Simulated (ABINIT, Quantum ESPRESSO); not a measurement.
A Quantum ESPRESSO input for a self-consistent single point of Na2Se (Fm-3m, 3 atoms in the cell) (DFT, PBEsol, plane waves, PseudoDojo standard norm-conserving (PBESOL) pseudopotentials):

```fortran
&control
    calculation = 'scf',
    prefix = 'scf',
    outdir = './tmp',
    pseudo_dir = './',
    tprnfor = .true.,
    tstress = .true.,
/
&system
    ibrav = 0,
    nat = 3,
    ntyp = 2,
    ecutwfc = 90,
    occupations = 'smearing',
    smearing = 'fd',
    degauss = 0.0036749,
/
&electrons
    conv_thr = 1.0d-9,
    mixing_beta = 0.3,
/
ATOMIC_SPECIES
Na    22.9898  Na.upf
Se    78.9710  Se.upf
CELL_PARAMETERS angstrom
   0.000000000     3.379775000     3.379775000
   3.379775000     0.000000000     3.379775000
   3.379775000     3.379775000     0.000000000
ATOMIC_POSITIONS bohr
Na    3.193424556    3.193424556    3.193424556
Na    9.580273669    9.580273669    9.580273669
Se    0.000000000    0.000000000    0.000000000
K_POINTS automatic
7 7 7  0 0 0
```

### Question
Give the ABINIT input for the same structure, mesh, smearing and functional.

### Answer
This is the input that was run; spellings and numerical settings could be chosen otherwise.

```
# Na2Se, PseudoDojo nc-sr-04 PBEsol standard
pp_dirpath "./"
pseudos "Na.upf, Se.upf"
acell 4.7797236428 4.7797236428 4.7797236428 Angstrom
rprim
        -0.0000000000    0.7071067812    0.7071067812
         0.7071067812   -0.0000000000    0.7071067812
         0.7071067812    0.7071067812   -0.0000000000
natom 3
ntypat 2
znucl 11 34
typat 1 1 2
xred
         0.2500000000    0.2500000000    0.2500000000
         0.7500000000    0.7500000000    0.7500000000
         0.0000000000    0.0000000000    0.0000000000
ecut 44 Ha
occopt 3
tsmear 0.00183747
nband 23
kptopt 1
ngkpt 7 7 7
nshiftk 1
shiftk 0 0 0
nstep 80
toldfe 1.0e-09
prtwf 0
prtden 0
enunit 1
```

Basis settings and potentials, where a program has them, do not carry over. This input uses DFT, PBEsol, plane waves, norm-conserving pseudopotentials (PseudoDojo nc-sr-04 PBEsol standard). Both were run: pressure 0.15 GPa in Quantum ESPRESSO and 0.15 in ABINIT; gap on the mesh 2.011 eV in Quantum ESPRESSO and 2.011 in ABINIT.

On ABINIT: the starting cell comes from a database of computed structures (which also holds hypothetical and non-ambient phases and stackings), without a prior relaxation at this level.

On Quantum ESPRESSO: the starting cell comes from a database of computed structures (which also holds hypothetical and non-ambient phases and stackings), without a prior relaxation at this level.
